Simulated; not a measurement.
The parent structure is CsSnI₃ in the cubic perovskite structure (space group Pm-3m, No. 221; a = 6.2713 Å). Axes: x, y, z lie along the cube axes.

All numbers come from PBE/PAW, no spin-orbit coupling.

Strains are applied to the cell and any free atomic positions relax; under biaxial strain the out-of-plane vector relaxes too.

One change was made to it. Results:

```json
[
 {"quantity": "band gap", "base": "0.45 eV", "after": "0.57 eV"},
 {"quantity": "hole mass", "base": "0.048 mₑ (at R)", "after": "0.063 mₑ out of plane, 0.070 mₑ in plane (at R)"}
]
```

Question: Name the change that was made.
(A) biaxial strain +1.20 %, plane normal [001], relaxed out of plane
(B) biaxial strain +2.40 %, plane normal [001], relaxed out of plane
(C) biaxial strain +0.60 %, plane normal [001], relaxed out of plane

Answer: B, biaxial strain +2.40 %, plane normal [001], relaxed out of plane. For comparison, the band gap in the other runs: biaxial strain +0.60 %, plane normal [001], relaxed out of plane gives 0.50 eV; biaxial strain +1.20 %, plane normal [001], relaxed out of plane gives 0.52 eV.

With I present, leaving out spin-orbit coupling can change the band edges. Masses are band curvatures over ±0.01 Å⁻¹ around the edge. No phonon test of stability was made. Many cubic perovskites are stable only at high temperature; tilts and polar distortions were not tested.
